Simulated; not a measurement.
# What biaxial strain +0.76 %, plane normal [001], relaxed out of plane does to ZrO2

The parent structure is ZrO$_{2}$ (space group Pca2_1, No. 29; a = 5.324 Å, b = 5.098 Å, c = 5.128 Å). Axes: x, y, z lie along a, b, c of the conventional cell.

It is then changed as follows: tensile biaxial strain of 0.76 % in the plane normal to [001], as in epitaxy on a mismatched substrate; the out-of-plane cell vector and the atoms relax.

All numbers come from PBE (PAW; 420 eV plane waves; no spin-orbit coupling). Γ-centred 5×5×5 mesh, Fermi–Dirac width 0.05 eV.

Volume per atom: 11.73 Å³ (base 11.60 Å³)
Space group: Pca2_1 (No. 29) (base Pca2_1 (No. 29))
Shortest interatomic distance: 2.050 Å (base 2.045 Å)
Energy relative to the base (free energy F): +1.6 meV/atom
Pressure (mean of the normal stresses, compression positive): -1.83 GPa (base 0.00 GPa)
Band gap: 3.87 eV (base 3.86 eV)
Gap character: indirect, Γ → k = (0.200, 0.400, 0.400) along the reciprocal axes of a, b, c (base indirect, Γ → Y); band edges are sought only on the k-mesh and the band path, so the true minimum may lie between these points
Valence-band top at Γ (three highest levels, from the VBM): 0.00, -0.13, -0.26 eV (base 0.00, -0.12, -0.25 eV)
Out-of-plane strain: -0.41 %
Mean in-plane stress (compression positive): -2.7 GPa

No phonon test of stability was made. This is not the structure that ZrO2 has at room temperature and ambient pressure.
